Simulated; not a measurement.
Pressure series in AlAs

Consider AlAs in the wurtzite structure (space group P6_3mc, No. 186; a = 4.041 Å, c = 6.643 Å; a model cell, its experimental status unchecked).

Cell and atoms are relaxed at each pressure.

Calculations: PBE, PAW, 420 eV (without spin-orbit coupling), earlier PAW set.

```json
[
 {"pressure (GPa)": "-2", "volume per atom (Å³/atom)": "24.250"},
 {"pressure (GPa)": "-1", "volume per atom (Å³/atom)": "23.853"},
 {"pressure (GPa)": "0", "volume per atom (Å³/atom)": "23.490"},
 {"pressure (GPa)": "1.8", "volume per atom (Å³/atom)": "22.902"},
 {"pressure (GPa)": "9", "volume per atom (Å³/atom)": "21.113"},
 {"pressure (GPa)": "18", "volume per atom (Å³/atom)": "19.574"},
 {"pressure (GPa)": "30", "volume per atom (Å³/atom)": "?"},
 {"pressure (GPa)": "45", "volume per atom (Å³/atom)": "16.805"},
 {"pressure (GPa)": "60", "volume per atom (Å³/atom)": "15.805"}
]
```

Task: Fit the third-order Birch–Murnaghan form P(V) = (3B₀/2)[(V₀/V)^(7/3) − (V₀/V)^(5/3)]·[1 + (3/4)(B₀′ − 4)((V₀/V)^(2/3) − 1)] (squares taken in P) to the rows shown and predict the withheld row.

Result: Least squares on the printed values gives V₀ = 23.490 Å³/atom, B₀ = 68.7 GPa, B₀′ = 4.0; this predicts 18.112 Å³/atom, and the run gives 18.119 Å³/atom, 0.007 higher.

Load acts through the strain it causes; cell and atoms are relaxed under it. No phonon test of stability was made. No other phases were tried under pressure. This is not the structure that AlAs has at room temperature and ambient pressure.
